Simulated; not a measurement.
# Mo: point defects

The reference is an 8-atom supercell of Mo in the bcc (W type) structure (space group Im-3m, No. 229; a = 3.151 Å) at its relaxed geometry.

One neutral defect a cell, atoms relaxed at fixed cell.

Method: r2SCAN (plane waves to 500 eV, PAW, scalar-relativistic without spin-orbit coupling).

| variant | pressure | largest displacement of a host atom from its site in the perfect cell |
|---|---|---|
| perfect supercell | -0.2 GPa | – |
| H interstitial (started 1.58 Å from the nearest host atom), symmetric start | 6.7 GPa | 0.13 Å |
| Mo vacancy, symmetric start | -10.1 GPa | 0.00 Å |
| Rh on a Mo site, symmetric start | -3.7 GPa | 0.00 Å |
| Mo interstitial (started 1.66 Å from the nearest host atom), relaxed to a tetrahedral site | 68.8 GPa | – |

The cell is small, so the values are those of an ordered compound at a high defect concentration; dilute-limit values will differ. With the vacancy or Rh, symmetry fixes every host atom of this small cell on its site, so the displacements of 0.00 Å don't show that the neighbours of such a defect stay put in a larger cell. The H interstitial, the vacancy and Rh started on symmetric sites and kept their symmetry, so they may sit on a saddle. The Mo interstitial started at lower symmetry (Imm2) and relaxed to a higher one (I-4m2), which doesn't make the tetrahedral site its ground state: self-interstitials in bcc metals such as Mo favour dumbbells, which weren't tried here. All final runs are without spin polarisation.

The program is a code for electronic structure.
